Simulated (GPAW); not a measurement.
## GPAW run on NbRu (P1, 2 atoms in the cell): self-consistent single point

Method of the run: PBEsol, GPAW PAW datasets PBEsol (made by gpaw-setup) (plane waves; GPAW).

Input:

```python
from ase import Atoms
from ase.units import GPa
from gpaw import GPAW

atoms = Atoms(['Nb', 'Ru'],
              cell=[[3.053470, 0.000000, 0.000000],
                    [0.000000, 3.053470, 0.000000],
                    [0.000000, 0.000000, 3.425020]],
              scaled_positions=[[0.001734, 0.005924, -0.002773],
                                [0.498266, 0.494076, 0.502773]],
              pbc=True)

calc = GPAW(mode={'name': 'pw', 'ecut': 600},
            xc='PBEsol',
            kpts={'size': (8, 8, 7), 'gamma': True},
            occupations={'name': 'fermi-dirac', 'width': 0.1},
            nbands=-6,
            convergence={'density': 1e-05},
            symmetry={'symmorphic': False, 'tolerance': 0.0005},
            maxiter=120)

atoms.calc = calc

energy = atoms.get_potential_energy()
print('Energy (eV):', round(energy, 6))
forces = atoms.get_forces()
print('Forces (eV/Ang):')
print(forces.round(5))
stress = atoms.get_stress()
print('Stress (GPa, Voigt):', (stress / GPa).round(4))
```

The program printed (abridged):

```
Input parameters:
  convergence: {density: 1e-05}
  kpts: {gamma: True,
         size: (8, 8, 7)}
  maxiter: 120
  mode: {ecut: 600,
         name: pw}
  nbands: -6
  occupations: {name: fermi-dirac,
                width: 0.1}
  symmetry: {symmorphic: False,
             tolerance: 0.0005}
  xc: PBEsol

species:
  Nb:
    name: Niobium
    Z: 41.0
    valence: 13
    core: 28
    charge: 0.0
    file: Nb.PBEsol.gz

    # Using partial waves for Nb as LCAO basis

  Ru:
    name: Ruthenium
    Z: 44.0
    valence: 16
    core: 28
    charge: 0.0
    file: Ru.PBEsol.gz

    # Using partial waves for Ru as LCAO basis

Reference energy: -227030.650744  # eV

Spin-paired calculation

Convergence criteria:
 Maximum [total energy] change in last 3 cyles: 0.0005 eV / valence electron
 Maximum integral of absolute [dens]ity change: 1e-05 electrons / valence electron
 Maximum integral of absolute [eigenst]ate change: 4e-08 eV^2 / valence electron
 Maximum number of scf [iter]ations: 120

Symmetries present (total): 1
Symmetries with fractional translations: 0
448 k-points: 8 x 8 x 7 Monkhorst-Pack grid + [1/16,1/16,0.000000]
226 k-points in the irreducible part of the Brillouin zone
       k-points in crystal coordinates                weights
   0:     0.00000000    0.00000000    0.00000000          1/448
   1:     0.00000000    0.00000000    0.14285714          2/448
   2:     0.00000000    0.00000000    0.28571429          2/448
   [... 7 lines left out ...]
          ...
 225:     0.50000000    0.50000000    0.42857143          2/448

Wave functions: Plane wave expansion
  Cutoff energy: 600.000 eV
  Number of coefficients (min, max): 1048, 1096
  Pulay-stress correction: 0.000000 eV/Ang^3 (de/decut=0.000000)

Occupation numbers: Fermi-Dirac:
  width: 0.1000  # eV

Eigensolver

Densities:
  Coarse grid: 18*18*20 grid
  Fine grid: 36*36*40 grid
  Total Charge: 0.000000

Density mixing:
  Method: separate
  Backend: pulay
  Linear mixing parameter: 0.05
  old densities: 5
  Damping of long wavelength oscillations: 50

Hamiltonian:
  XC and Coulomb potentials evaluated on a 36*36*40 grid
  External potential:
    NoExternalPotential

XC parameters: PBEsol with 2 nearest neighbor stencil

Number of atoms: 2
Number of atomic orbitals: 26
Number of bands in calculation: 20
Number of valence electrons: 29
Bands to converge: occupied

Density initialized from atomic densities
  20 bands from LCAO basis set

Atomic positions and initial magnetic moments

Positions:
   0 Nb     0.005295    0.018089   -0.009498    ( 0.0000,  0.0000,  0.0000)
   1 Ru     1.521440    1.508646    1.722008    ( 0.0000,  0.0000,  0.0000)

Unit cell:
           periodic     x           y           z      points  spacing
  1. axis:    yes    3.053470    0.000000    0.000000    18     0.1696
  2. axis:    yes    0.000000    3.053470    0.000000    18     0.1696
  3. axis:    yes    0.000000    0.000000    3.425020    20     0.1713

  Lengths:   3.053470   3.053470   3.425020
  Angles:   90.000000  90.000000  90.000000

Effective grid spacing dv^(1/3) = 0.1702

     iter     time        total  log10-change:
                         energy   eigst   dens
iter:   1 --:--:--   -23.347051
iter:   2 --:--:--   -23.126367   -1.23  -1.18
iter:   3 --:--:--   -22.233605   -0.34  -1.20
iter:   4 --:--:--   -21.954641   -2.48  -1.68
iter:   5 --:--:--   -21.824542   -1.54  -1.87
iter:   6 --:--:--   -21.915337   -1.94  -2.00
iter:   7 --:--:--   -21.813282   -2.00  -1.93
iter:   8 --:--:--   -21.813120   -3.36  -2.99
iter:   9 --:--:--   -21.814143c  -3.92  -3.12
iter:  10 --:--:--   -21.813062c  -4.10  -2.91
iter:  11 --:--:--   -21.813026c  -5.08  -3.65
iter:  12 --:--:--   -21.813055c  -5.53  -3.78
iter:  13 --:--:--   -21.813018c  -6.17  -3.73
iter:  14 --:--:--   -21.812994c  -6.18  -3.96
iter:  15 --:--:--   -21.812985c  -7.22  -4.12
iter:  16 --:--:--   -21.812985c  -6.69  -4.34
iter:  17 --:--:--   -21.812989c  -8.15c -4.66
iter:  18 --:--:--   -21.812990c  -8.53c -4.71
iter:  19 --:--:--   -21.812989c  -8.55c -4.77
iter:  20 --:--:--   -21.812989c  -8.98c -4.88
iter:  21 --:--:--   -21.812990c  -9.12c -5.08c

Converged after 21 iterations.

Dipole moment: (-0.109830, -0.374853, 0.212198) |e|*Ang

Energy contributions relative to reference atoms: (reference = -227030.650744)

Kinetic:         -9.199866
Potential:       -0.091622
External:        +0.000000
XC:             -12.218312
Entropy (-ST):   -0.073471
Local:           -0.266455
SIC:             +0.000000
--------------------------
Free energy:    -21.849726
Extrapolated:   -21.812990

Showing only first 2 kpts
 Kpt  Band  Eigenvalues  Occupancy
  0    12     10.25809    2.00000
  0    13     11.16138    1.99999
  0    14     12.70208    0.12867
  0    15     14.04070    0.00000

  1    12     10.33002    2.00000
  1    13     11.26264    1.99998
  1    14     12.29228    1.61094
  1    15     13.97814    0.00000

Fermi level: 12.43436

No gap
No difference between direct/indirect transitions
Energy (eV): -21.81299

Forces in eV/Ang:
  0 Nb   -0.03834   -0.12958    0.06649
  1 Ru    0.03847    0.13000   -0.06658

Stress tensor:
     0.051639    -0.000065     0.000050
    -0.000065     0.052001     0.000173
     0.000050     0.000173     0.047543
Stress (GPa, Voigt): [ 8.2734e+00  8.3315e+00  7.6172e+00  2.7700e-02  8.0000e-03 -1.0400e-02]
```

The run converged in 21 iterations. GPAW prints stress with tension positive.

The starting cell comes from a database of computed structures (which also holds hypothetical and non-ambient phases and stackings), without a prior relaxation at this level. Its atoms were displaced at random from the sites of space group no. 123. Spin polarisation is off. With a pressure of about -8 GPa the cell is away from its equilibrium volume at this level.

Cost on one core of a shared machine: roughly 4 min.
